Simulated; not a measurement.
# Pd, response to strain

Base system: Pd in the fcc (Cu type) structure (space group Fm-3m, No. 225; a = 3.9453 Å; relaxed with 0.1 eV smearing). Axes: x, y, z lie along the cube axes.

Strains are applied to the cell and any free atomic positions relax; under biaxial strain the out-of-plane vector relaxes too; under stress the whole cell relaxes.

Calculations: PBE (plane waves to 420 eV, PAW, scalar-relativistic without spin-orbit coupling), earlier PAW set.

Notes on the quantities. energy relative to the base: free energy F; pressure: mean of the normal stresses, compression positive.

```tsv
variant	energy relative to the base	space group	pressure	shortest interatomic distance
base	0 meV/atom	Fm-3m (No. 225)	0.0 GPa	2.790 Å
biaxial strain −0.52 %, plane normal [001], relaxed out of plane	+0.4 meV/atom	I4/mmm (No. 139)	0.5 GPa	2.775 Å
biaxial strain +1.86 %, plane normal [001], relaxed out of plane	+3.9 meV/atom	I4/mmm (No. 139)	-1.4 GPa	2.778 Å
biaxial strain −1.19 %, plane normal [111], relaxed out of plane	+3.9 meV/atom	R-3m (No. 166)	2.4 GPa	2.757 Å
isotropic strain −2.55 %	+53 meV/atom	Fm-3m (No. 225)	16.0 GPa	2.719 Å
isotropic strain +2.93 %	+54 meV/atom	Fm-3m (No. 225)	-11.3 GPa	2.872 Å
isotropic strain +3.16 %	+62 meV/atom	Fm-3m (No. 225)	-12.0 GPa	2.878 Å
uniaxial strain ε_xx = −3.00 %	+9.3 meV/atom	I4/mmm (No. 139)	5.6 GPa	2.748 Å
uniaxial stress, 8 GPa compression along x	+68 meV/atom	I4/mmm (No. 139)	–	2.707 Å
uniaxial stress, 0.5 GPa compression along z	+0.2 meV/atom	I4/mmm (No. 139)	–	2.784 Å
```

Stability under load was not tested beyond the relaxation. All final runs are without spin polarisation. Pd lies near a magnetic instability that expansion can trigger; it was not tested. Under uniaxial stress, 8 GPa compression along x the cell changed shape so far that it is another structure.

The program is a first-principles code.
